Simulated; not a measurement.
A structure of Si0.75Ge0.25, ordered (1 1 1) on silicon (1 1 1) (film strained to the substrate, faces as cut) off equilibrium:

```xyz
36
Lattice="6.6994 0.0000 0.0620 0.0000 3.8679 -0.0301 1.1186 1.2147 29.2898" Properties=species:S:1:pos:R:3 pbc="T T T"
Si     5.3064     0.0654     1.2484
Si     0.0395     1.9991     1.2478
Si     4.3267     0.1311     3.4348
Si     0.8948     2.0576     3.4425
Si     2.0500     0.1368     4.1670
Si     5.3708     2.0824     4.3403
Si     2.0599     0.2218     6.5825
Si     5.4040     2.1577     6.6801
Si     6.5295     0.2323     7.4673
Si     3.1559     2.1681     7.3962
Si     6.4999     0.2636     9.8359
Si     3.1323     2.2038     9.7659
Si     4.2452     4.1456    10.5380
Si     0.9032     2.2035    10.5678
Si     4.1969     4.1609    12.8981
Si     0.8634     2.2083    12.9537
Si     1.9808     4.1370    13.7320
Si     5.2965     2.2393    13.7081
Si     2.1627     3.7720    16.0531
Si     4.9930     2.6252    15.9872
Ge     2.5191     2.9635    18.6220
Ge     4.6967     3.0200    21.7543
Ge     6.7924     3.1094    24.9853
Ge     2.2647     3.2052    28.3195
Si     5.9207     1.1053    18.4335
Si     6.8814     3.0970    17.3619
Si     3.7039     1.1965    17.4178
Si     1.2828     1.0925    21.7456
Si     2.4132     3.0191    21.0151
Si     5.8235     1.0741    20.8406
Si     3.4411     5.0602    25.0255
Si     4.5261     3.1069    24.2139
Si     1.2627     5.0316    24.0981
Si     5.6643     5.1398    28.2316
Si     6.7302     3.1976    27.3802
Si     3.4280     5.1276    27.4426
```

Calculation: PBE (plane waves to 420 eV, PAW). No spin–orbit coupling; the runs are not spin-polarised. Its k-point mesh 4×6×1, Fermi–Dirac width 0.05 eV.

Q: What forces act on the atoms (eV/Å, in the order given), and what is the pressure?

A: 
```
atom      Fx      Fy      Fz
----  ------  ------  ------
Si1    0.205   0.011  -0.113
Si2    0.139   0.032  -0.338
Si3    0.016   0.063   0.183
Si4   -0.080   0.042  -0.066
Si5    0.051  -0.001  -0.002
Si6    0.062  -0.043  -0.017
Si7    0.051  -0.021  -0.169
Si8   -0.069  -0.027   0.091
Si9   -0.007  -0.020  -0.073
Si10  -0.043  -0.023   0.030
Si11   0.020  -0.018   0.025
Si12  -0.058  -0.028  -0.016
Si13  -0.004   0.034  -0.076
Si14  -0.016  -0.021   0.065
Si15  -0.042   0.062  -0.090
Si16  -0.019  -0.034  -0.069
Si17   0.014   0.038  -0.201
Si18   0.064  -0.151  -0.173
Si19   0.375   0.064  -0.384
Si20  -0.919   0.205  -0.264
Ge21   0.048  -0.056   0.159
Ge22  -0.076   0.003  -0.017
Ge23   0.037   0.012   0.000
Ge24  -0.350  -0.028  -0.096
Si25   0.086  -0.011   0.473
Si26   0.513   0.084   0.327
Si27  -0.321  -0.237   0.124
Si28   0.026   0.021   0.121
Si29   0.055   0.026   0.069
Si30   0.071   0.089   0.326
Si31  -0.062  -0.087  -0.039
Si32   0.243   0.069  -0.162
Si33  -0.127   0.007   0.051
Si34  -0.040   0.010  -0.174
Si35   0.239  -0.053   0.123
Si36  -0.081  -0.014   0.372
```

Pressure: -0.42 GPa.
